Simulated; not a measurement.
Base system: Hf in the hcp (Mg type) structure (space group P6_3/mmc, No. 194; a = 3.117 Å, c = 4.950 Å; relaxed with 0.1 eV smearing).

Structures relaxed with LDA (PAW; 420 eV plane waves; scalar-relativistic without spin-orbit coupling).

Base:

Simulated powder pattern, Co Kα, λ = 1.79026 Å (kinematic, ideal powder, no thermal factors, no anomalous dispersion; the 8 strongest lines at most, above 2 %, up to 2θ = 90°):

```tsv
2θ (°)	I/Imax (%)	hkl
38.73	24	(100)
42.40	25	(002)
44.38	100	(101)
58.77	15	(102)
70.10	19	(110)
78.96	21	(103)
85.48	23	(112)
86.84	17	(201)
```

Perturbation: the cell is scaled by 0.9800 in all directions, atoms relaxed at fixed cell.

After the change:

Simulated powder pattern, Co Kα, λ = 1.79026 Å (kinematic, ideal powder, no thermal factors, no anomalous dispersion; the 8 strongest lines at most, above 2 %, up to 2θ = 90°):

| 2θ (°) | I/Imax (%) | hkl |
|---|---|---|
| 39.55 | 24 | (100) |
| 43.31 | 25 | (002) |
| 45.33 | 100 | (101) |
| 60.09 | 15 | (102) |
| 71.75 | 18 | (110) |
| 80.90 | 21 | (103) |
| 87.66 | 23 | (112) |
| 89.07 | 17 | (201) |

The indices refer to the base's conventional cell; one index is shown for lines that coincide.

The cells carry an imposed strain or load. Whether these cells are dynamically stable was not tested. The final runs are not spin-polarised.
